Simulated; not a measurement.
The structure below was relaxed with the program, PBEsol-D3(BJ), PAW, cutoff 420 eV, without spin-orbit coupling.

```xyz
3
Lattice="1.3356 0.7711 4.4782 -1.3356 0.7711 4.4782 0.0000 -1.5423 4.4782" Properties=species:S:1:pos:R:3 pbc="T T T"
O      0.0000     0.0000     3.5676
Si     0.0000     0.0000     0.0000
O      0.0000     0.0000     9.8670
```

Q: Find the space group and the Wyckoff positions.

A: Space group R-3m, hexagonal axes (No. 166); a = 2.6713 Å, b = 2.6713 Å, c = 13.4346 Å, α = 90.00°, β = 90.00°, γ = 120.00°

```csv
atom,site,symmetry,x,y,z
O,6c,3m,0.0000,0.0000,0.2656
Si,3a,-3m,0.0000,0.0000,0.0000
```

No symmetry-breaking start was tried, so stability is untested.
